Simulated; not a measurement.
zinc blende ZnS, (001) cell, strained to Si (held in plane at the lattice of Si): strain +0.52 and +0.52 % in plane, -0.60 % along the normal after relaxing.

```yaml
crystal:
  lattice:
    - [3.86904, 0.00000, 0.00000]
    - [0.00000, 3.86904, 0.00000]
    - [0.00000, 0.00000, 5.41111]
  atoms:
    - { symbol: Zn, position: [0.00000, 0.00000, 0.00000] }
    - { symbol: S, position: [0.50000, 0.00000, 0.25000] }
    - { symbol: Zn, position: [0.50000, 0.50000, 0.50000] }
    - { symbol: S, position: [0.00000, 0.50000, 0.75000] }
```

Levels used, each named beside its values: PBE (plane waves to 420 eV, PAW); PBE with spin-orbit coupling (plane waves to 420 eV, PAW); HSE06 (plane waves to 420 eV, PAW). Geometries and values that name no level are of the first. Values not marked SOC have no spin–orbit coupling; PBE gaps are too small against experiment. Its k-point mesh 8×8×6, Fermi–Dirac width 0.01 eV. HSE06 ran on meshes of its own (5×5×4); its edges and gaps are taken over the mesh and over extra points off it, mostly where PBE has its edges.

All levels ran on one geometry.

| level | mesh | gap (eV) | valence edge over the mean potential (eV) | conduction edge (eV) |
|---|---|---|---|---|
| PBE | 8×8×6 | 1.97 | 2.18 | 4.15 |
| HSE06 | 5×5×4 | 3.18 | 1.45 | 4.63 |
| PBE+SOC | 8×8×6 | 1.96 | 2.19 | 4.15 |
